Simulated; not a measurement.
## Point defect Al on the Mg site (Al_Mg) in spinel MgAl2O4

Method: PBE, PAW (plane waves to 420 eV). A 1×1×1 supercell of 56 sites was used; the energies come from a 2×2×2 Γ-centred sampling of its zone. Site at the start: the Mg site. Energies of charged states are corrected for periodic images (point charge plus alignment at distant sites). Dielectric constants: PBE linear response of the host. A cell of this size leaves errors of a few tenths of an eV.  Spin–orbit coupling is left out. Each state is the lowest found from its start.

```
charge         moment (μB)  point group  largest move off a lattice site (Å)  image correction with alignment (eV)
------  ------------------  -----------  -----------------------------------  ------------------------------------
+1      not spin-polarised           Td                                 0.14                                  0.16
0*                quenched           Td                                 0.12                                     –
−1*     not spin-polarised           Td                                 0.11                                     –
```

* At this level the carrier isn't localised at the defect: at charge 0 electrons occupy the conduction band; at charge −1 electrons occupy the conduction band. Such a state is shallow or no state of the defect, and this cell gives it no level.

Point groups are those of the whole cell at tolerances of 0.03 and 0.1 Å ("near" where only the looser one holds); none is given for unsettled states.

Starting moments that weren't kept: charge 0 began with 1 μB and ended with 0.0.

Flagged in the runs: a doubtful potential alignment, a host whose relaxation on this sampling wasn't shown to rest.

All states together cost about 18 core-minutes (a rough figure).
